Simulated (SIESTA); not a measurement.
Worked example: self-consistent single point of a (001) slab of NaCl (cut from a parent of space group no. 225; 8 atoms in the cell) in SIESTA.

Computed with GGA PBE, numerical atomic orbitals DZP, PseudoDojo PBE standard norm-conserving potentials (rewritten from UPF to PSML) (SIESTA).

The change in words: vacuum of 8 angstrom (first run: 14 Å); Slab.DipoleCorrection: default → vacuum. Reference geometry:
```yaml
crystal:
  lattice:
    - [4.00005, 0.00000, 0.00000]
    - [-4.00005, 4.00005, 0.00000]
    - [0.00000, 0.00000, 22.48541]
  atoms:
    - { symbol: Cl, position: [0.00000, 0.50000, 0.43711] }
    - { symbol: Cl, position: [0.00000, 0.00000, 0.31131] }
    - { symbol: Cl, position: [0.00000, 0.50000, 0.68869] }
    - { symbol: Cl, position: [0.00000, 0.00000, 0.56289] }
    - { symbol: Na, position: [0.00000, 0.00000, 0.43711] }
    - { symbol: Na, position: [0.00000, 0.50000, 0.31131] }
    - { symbol: Na, position: [0.00000, 0.00000, 0.68869] }
    - { symbol: Na, position: [0.00000, 0.50000, 0.56289] }
```

Reference input (self-consistent single point, DFT, GGA PBE, numerical atomic orbitals DZP, PseudoDojo PBE standard norm-conserving potentials (rewritten from UPF to PSML)): XC.functional = GGA; XC.authors = PBE; potentials = PseudoDojo PBE standard; PAO.BasisSize = DZP; PAO.EnergyShift = 0.01 Ry; MeshCutoff = 350 Ry; kgrid.MonkhorstPack = 8 8 1; OccupationFunction = FD; ElectronicTemperature = 116.05 K; MaxSCFIterations = 150; SCF.Mixer.Method = Broyden; SCF.Mixer.Weight = 0.2. This run's input differs from it in these lines:

```diff
@@ -14,3 +14,3 @@
     -4.000046000    4.000046000    0.000000000
-     0.000000000    0.000000000   22.485405000
+     0.000000000    0.000000000   16.485407000
 %endblock LatticeVectors
@@ -18,10 +18,10 @@
 %block AtomicCoordinatesAndAtomicSpecies
-    -2.000023000    2.000023000    9.828505438  1
-     0.000000000    0.000000000    6.999998887  1
-    -2.000023000    2.000023000   15.485406113  1
-     0.000000000    0.000000000   12.656899562  1
-     0.000000000    0.000000000    9.828505438  2
-    -2.000023000    2.000023000    6.999998887  2
-     0.000000000    0.000000000   15.485406113  2
-    -2.000023000    2.000023000   12.656899562  2
+     2.000023000    2.000023000    6.828502861  1
+     0.000000000    0.000000000    4.000002669  1
+     2.000023000    2.000023000   12.485404331  1
+     0.000000000    0.000000000    9.656904139  1
+     0.000000000    0.000000000    6.828502861  2
+     2.000023000    2.000023000    4.000002669  2
+     0.000000000    0.000000000   12.485404331  2
+     2.000023000    2.000023000    9.656904139  2
 %endblock AtomicCoordinatesAndAtomicSpecies
@@ -40,2 +40,3 @@
 ElectronicTemperature        116.05 K
+Slab.DipoleCorrection        vacuum
```

Output (repeated stretches shortened):

```
        iscf     Eharris(eV)        E_KS(eV)     FreeEng(eV)     dDmax    Ef(eV) dHmax(eV)
   scf:    1    -6782.790773    -6770.399503    -6770.399503  0.520201 -4.373492  2.719604
   scf:    2    -6770.703314    -6770.560234    -6770.560234  0.024280 -4.604855  2.017218
   scf:    3    -6770.735004    -6770.670008    -6770.670008  0.041110 -5.103678  0.717994
   scf:    4    -6770.685788    -6770.679091    -6770.679091  0.017510 -5.357043  0.108999
   scf:    5    -6770.679708    -6770.679510    -6770.679510  0.002722 -5.392454  0.039774
   [... 7 lines left out ...]
   scf:   13    -6770.679745    -6770.679745    -6770.679745  0.000036 -5.403394  0.000264
   scf:   14    -6770.679745    -6770.679745    -6770.679745  0.000024 -5.403333  0.000191
   scf:   15    -6770.679745    -6770.679745    -6770.679745  0.000017 -5.403295  0.000138
   scf:   16    -6770.679745    -6770.679745    -6770.679745  0.000009 -5.403274  0.000104
SCF Convergence by DM+H criterion
max |DM_out - DM_in|         :     0.0000089559
max |H_out - H_in|      (eV) :     0.0001039766
SCF cycle converged after 16 iterations

Using DM_out to compute the final energy and forces

siesta: E_KS(eV) =            -6770.6797

siesta: E_KS - E_eggbox =     -6770.6797

siesta: Atomic forces (eV/Ang):
     1    0.000000   -0.000000   -0.010968
     2    0.000000   -0.000000   -0.179212
     3   -0.000000   -0.000000    0.179212
     4   -0.000000   -0.000000    0.010968
     5   -0.000000    0.000000   -0.044700
     6   -0.000000    0.000000    0.169540
     7   -0.000000    0.000000   -0.169540
     8   -0.000000    0.000000    0.044700
   Tot   -0.000000   -0.000000   -0.000000
   Max    0.179212
   Res    0.072445    sqrt( Sum f_i^2 / 3N )
   Max    0.179212    constrained

   [... lines left out ...]
siesta: FreeEng =     -6770.679745
   [... lines left out ...]
siesta:     0.005071    0.000012   -0.000000
siesta:     0.000012    0.005113    0.000000
siesta:     0.000000    0.000000    0.000508

siesta: Cell volume =        263.772579 Ang**3

siesta: Pressure (static):
siesta:                Solid            Molecule  Units
siesta:          -0.00003882         -0.00004211  Ry/Bohr**3
siesta:          -0.00356389         -0.00386658  eV/Ang**3
siesta:          -5.70998078         -6.19495068  kBar
```

The run converged in 16 iterations. Against the reference run the free energy stays essentially unchanged (within 1 meV/atom), the largest force moves little (0.183 to 0.179 eV/Å) and the gap on the mesh goes from 5.015 to 4.998 eV. The slab is symmetric and has no net dipole, so the dipole correction has nothing to correct. The real-space grid along z changes with the cell (300 to 240 points), and the atoms sit differently on it, so shifts this small in forces and gap can't be put down to the vacuum alone.

The starting cell has typed, rounded lattice constants, without a prior relaxation at this level. The slab is cut from that crystal, and its faces are unrelaxed. Its lattice was rescaled by up to half a per cent. Spin polarisation is off, which suits this closed-shell insulator; a gap of a slab can lie between surface states. Values carry the incompleteness of an atom-centred basis.

Cost on one core of a shared machine: roughly 50 s.
